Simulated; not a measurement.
Consider TlBiS$_{2}$ (space group R-3m, No. 166; a = 4.157 Å, c = 22.334 Å (hexagonal axes)). Axes: x lies along a and z along c of the hexagonal cell.

Level of theory: PBE/PAW, scalar-relativistic without spin-orbit coupling.

Base values:

- Hole mass = 0.25 mₑ along c, 0.23 mₑ across (at Γ)
- Valence-band top at Γ = 0.00, -1.44, -1.44 eV

Now apply this change: tensile biaxial strain of 1.80 % in the plane normal to [001], as in epitaxy on a mismatched substrate; the out-of-plane cell vector and the atoms relax.

Estimate the effect on the hole mass, in-plane stress, energy relative to the base, valence-band top at Γ and ratio −ε⊥/ε∥.

The hole mass goes from 0.25 mₑ along c, 0.23 mₑ across (at Γ) to 0.28 mₑ out of plane, 0.22 mₑ in plane (at Γ); the mean in-plane stress (compression positive) amounts to -1.3 GPa; the energy rises by 4.0 meV/atom; the valence-band top at Γ (three highest levels, from the VBM) goes from 0.00, -1.44, -1.44 eV to 0.00, -1.40, -1.40 eV; the ratio −ε⊥/ε∥ comes out as 0.97.

With Bi and Tl present, leaving out spin-orbit coupling can change the band edges. The levels and masses belong to the bands next to the band gap. Effective masses come from finite differences of ±0.01 Å⁻¹. No phonon test of stability was made.
